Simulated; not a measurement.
# The (111) surface of fcc Ni, ferromagnetic, one row in 2 of the top plane missing (bottom of the slab: a bare face, its two planes held)

All values below come from PBE (plane waves to 420 eV, PAW).

Model: 11-atom slab, 10.2 Å thick at the start (thin: gaps and levels are the slab's own), 17x9x1 mesh, Fermi-Dirac 0.1 eV, dipole correction, 4 atoms held, the rest relaxed; no symmetry held; spin-polarised, ending with about 7.3 μB a cell; orders that need a larger cell were not tried, no spin-orbit, no U. It is one candidate, not shown to be the stable structure of the face.

```
Quantity                                        Result
-----------------------------  -----------------------
work function of the top face                  4.16 eV
energy released by relaxation                  0.10 eV
magnetic moment of the cell                    7.34 μB
cost                           roughly 70 core-minutes
```
